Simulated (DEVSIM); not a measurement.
Structure: In0.49Ga0.51P n-i-p diode, at 350 K.

| layer (left to right) | material | thickness (μm) | Nd (cm⁻³) | Na (cm⁻³) | τn (s) | τp (s) |
|---|---|---|---|---|---|---|
| 1 | In0.49Ga0.51P | 0.130 | 4.2e17 | - | 1.6e-9 | 1.6e-9 |
| 2 | In0.49Ga0.51P | 1.90 | - | 1.8e13 | 1.6e-9 | 1.6e-9 |
| 3 | In0.49Ga0.51P | 0.580 | - | 1.7e17 | 1.6e-9 | 1.6e-9 |

Left contact: ohmic. Right contact: ohmic. Voltage is applied to the left contact. Recombination: SRH at mid-gap, radiative. Mobility is constant in doping.

The device is made up for the run: typed textbook-type constants, with dimensions and the other settings drawn at random. Values at 300 K; Nc and Nv go as T^1.5, mobilities as T to minus their exponent, the gap by Varshni's rule with the affinity fixed.

| parameter | In0.49Ga0.51P |
|---|---|
| gap (eV) | 1.89 |
| affinity (eV) | 4 |
| permittivity | 11.8 |
| Nc (cm⁻³) | 9e17 |
| Nv (cm⁻³) | 1.3e19 |
| μn (cm²/Vs) | 1500 |
| μp (cm²/Vs) | 80 |
| T exponent of μn | 1.66 |
| T exponent of μp | 2 |
| B (cm³/s) | 1e-10 |
| Varshni α (eV/K) | 0.0005 |
| Varshni β (K) | 250 |

Model (solved in DEVSIM): 1D drift-diffusion, Boltzmann statistics, complete ionisation; no tunnelling, impact ionisation, image-force lowering or self-heating.

Problem. Give the small-signal capacitance in reverse bias (quasi-static).

Solution. 
```csv
V (V),C (nF/cm²)
0.1,5.80
0.25,5.76
0.5,5.71
0.75,5.67
1,5.64
1.5,5.59
2,5.56
2.5,5.54
3.25,5.51
4,5.49
5,5.47
```
